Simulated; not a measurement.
An unnamed-code run: I4/mmm Bi2TeO2; Kohn–Sham DFT with the PBEsol functional, run in the unnamed code with PAW and 420 eV plane waves, no spin-orbit coupling.

Input:

Unnamed-code input:
```yaml
crystal:
  lattice:
    - [-1.9833582934, 1.9833582934, 6.314569109]
    - [1.9833582934, -1.9833582934, 6.314569109]
    - [1.9833582934, 1.9833582934, -6.314569109]
  atoms:
    - { symbol: Bi, position: [0.347566712, 0.347566712, 0] }
    - { symbol: Bi, position: [0.652433288, 0.652433288, 0] }
    - { symbol: O, position: [0.75, 0.25, 0.5] }
    - { symbol: O, position: [0.25, 0.75, 0.5] }
    - { symbol: Te, position: [0, 0, 0] }
basis: { ecutwfc: 420, ecutrho_ratio: 4, xc_grid: 2, fft_grid_basis: typed }
kpoints: { mp_grid: { grid: [17, 17, 17] } }
hamiltonian:
  xc: pbesol
  dispersion: none
  pseudopotentials: { kind: paw }
scf: { occupations: { method: fermi_dirac, width: 0.05 }, convergence: { dr2_threshold: 0.0000000005 } }
output: { forces: true, stress: true }
```

Output:

```
WARN dft: RAYON_NUM_THREADS=2 ignored (pool sized by the plan → 2); use --threads N
Pseudopotentials: kind: paw
Pseudopotential: Bi, paw, valence charge 15
Pseudopotential: O, paw, valence charge 6
Pseudopotential: Te, paw, valence charge 16
Functional definition: PBEsol
Crystal: 5 atoms, lattice volume = 99.359 Å³
Basis set: ecut = 420 eV, 1961 PW (Γ), exchange–correlation on 96×96×96 points (8 copies of the dense FFT grid, shifted against one another)
Bands: 34, of which v1, the nominal top of the filled ones, is band 29 counted from 1 (28 counted from 0)
Symmetry: 16 space group operations
Space group: I4/mmm (ITA 139), of the structure as read, at distance tolerance 4.6e-5 Å
k-points: 405 of 4913
PAW frozen core: Bi, regenerated for the run's functional, and the local potential with it
PAW frozen core: O, regenerated for the run's functional, and the local potential with it
PAW frozen core: Te, regenerated for the run's functional, and the local potential with it
Initial density: superposition of atomic densities (neutral atoms: chi_scale 0, normalization atom), corrected by the library's trained network
Initial wavefunctions: pseudopotential atomic-orbital guess
Eigensolver: davidson
Functional: x = pbesol(κ = 0.804, μ = 0.12345679012345678), c = pbesol(β = 0.046)
SCF iter   1: F=—  HF=-32506.865135 eV  |F-HF|=—  |Δ(HF+E_count)|=         —  Δρ=1.26e-2  dr2=1.45e-1  ethr=1.77e-3  ⟨swp⟩=7.2  Hψ=62312  notcnv=0
all-band conjugate gradients solve this SCF's bands
preconditioner: auto → Kerker (q_TF=auto, 2.494 Å⁻¹)
SCF iter   2: F=—  HF=-32506.836843 eV  |F-HF|=—  |Δ(HF+E_count)|=   2.83e-2  Δρ=4.94e-3  dr2=2.79e-2  ethr=2.50e-4  ⟨swp⟩=2.0  Hψ=19336  notcnv=0  defer=226
SCF iter   3: F=—  HF=-32506.830975 eV  |F-HF|=—  |Δ(HF+E_count)|=   5.87e-3  Δρ=1.11e-3  dr2=1.97e-3  ethr=4.81e-5  ⟨swp⟩=2.0  Hψ=19187  notcnv=0  defer=226
SCF iter   4: F=—  HF=-32506.830615 eV  |F-HF|=—  |Δ(HF+E_count)|=   3.60e-4  Δρ=2.54e-4  dr2=1.43e-4  ethr=3.39e-6  ⟨swp⟩=2.2  Hψ=19063  notcnv=0  defer=226
SCF iter   5: F=—  HF=-32506.830587 eV  |F-HF|=—  |Δ(HF+E_count)|=   2.86e-5  Δρ=1.11e-4  dr2=3.66e-5  ethr=2.47e-7  ⟨swp⟩=2.0  Hψ=25293  notcnv=0  defer=226
SCF iter   6: F=—  HF=-32506.830590 eV  |F-HF|=—  |Δ(HF+E_count)|=   3.52e-6  Δρ=3.72e-5  dr2=6.16e-6  ethr=6.32e-8  ⟨swp⟩=2.0  Hψ=14498  notcnv=0  defer=226
SCF iter   7: F=—  HF=-32506.830595 eV  |F-HF|=—  |Δ(HF+E_count)|=   5.19e-6  Δρ=1.23e-5  dr2=3.92e-7  ethr=1.06e-8  ⟨swp⟩=2.1  Hψ=15572  notcnv=0  defer=226
SCF iter   8: F=—  HF=-32506.830645 eV  |F-HF|=—  |Δ(HF+E_count)|=   4.98e-5  Δρ=3.06e-6  dr2=1.42e-8  ethr=6.76e-10  ⟨swp⟩=2.9  Hψ=23498  notcnv=0  defer=226
SCF iter   9: F=—  HF=-32506.830645 eV  |F-HF|=—  |Δ(HF+E_count)|=   2.78e-9  Δρ=8.68e-7  dr2=1.07e-9  ethr=2.45e-11  ⟨swp⟩=2.8  Hψ=24274  notcnv=0  defer=226
SCF iter  10: F=-32506.830645 eV  HF=-32506.830645 eV  |F-HF|=2.55e-11  |Δ(HF+E_count)|=  5.09e-11  Δρ=2.78e-7  dr2=1.26e-10  ethr=1.00e-12  ⟨swp⟩=5.1  Hψ=54123  notcnv=0
SCF 1 converged in 10 iterations: F = -32506.830645 eV  dr2 = 1.26e-10
SCF converged after 10 iterations
Free energy (F): -32506.830645 eV
Harris-Foulkes:  -32506.830645 eV  (|F-HF|=2.55e-11)
Internal energy: -32506.828941 eV  (E = F + TS)
E sigma→0 (E₀):  -32506.829793 eV
Entropy (-TS):   -0.001704 eV (-0.341 meV/atom)
Fermi energy:    11.701240 eV
--- Per-component energies (eV) ---
  E_band       = -354.168064
  E_kinetic    = 1132.947335
  E_local      = -4439.873901  (includes V_loc(G=0)·N_el)
  E_nonlocal   = 920.927005
  E_hartree    = 1820.758934
  E_xc         = -572.072477
  E_vxc        = -582.324694  (∫ρ·V_xc dr)
  E_paw        = -25908.344406  (= ΣΔE_a)
  E_vpaw       = -1027.365526  (= ΣTr[D̂ρ^β])
  E_aug_tail   = 0.003762  (compensation charges beyond the density's cutoff)
  E_ewald      = -5461.800089
  E_core_change = 0.624895  (= ΣΔE_core)
  E_smearing   = -0.001704  (= −TS)
  E_closure    = 0.000000  (closes the sum)
  Σ components = -32506.830645   (vs F -32506.830645, Δ=0.00e0)
  [band-id]    e_kinetic+e_local+e_nonlocal+2·e_hartree+e_vxc+e_vpaw+e_augmentation_tail = -354.168151   (vs E_band -354.168064, Δ=-8.64e-5)
--- Forces (eV/Å), atoms counted from 1 ---
  atom   1  Bi     0.00000000    -0.00000000     0.00016333
  atom   2  Bi    -0.00000000    -0.00000000    -0.00016333
  atom   3  O      0.00000000     0.00000000     0.00000000
  atom   4  O     -0.00000000     0.00000000     0.00000000
  atom   5  Te     0.00000000     0.00000000     0.00000000
  max |Σ_I F_I| component: 6.07e-18 eV/Å
--- Stress (GPa, compression-positive) ---
       -0.005348       0.000000       0.000000
        0.000000      -0.005348       0.000000
       -0.000000      -0.000000       0.007638
  P = ⅓ Tr σ = -0.0010 GPa (-0.010 kbar)
  The stress holds the Pulay correction. Without it, at fixed plane waves, as pw.x and ABINIT print it: P = -0.2908 GPa
  The stress includes an estimate of the error left by incomplete SCF convergence (largest component 0.0000 GPa).
--- Band table ---
  band table: none
```

With Bi and Te present, leaving out spin-orbit coupling can change the band edges. No phonon test of stability was made. All final runs are without spin polarisation. The cell is Bi₂TeO₂ (space group I4/mmm, No. 139; the known layered bismuth oxytelluride, usually written Bi₂O₂Te).
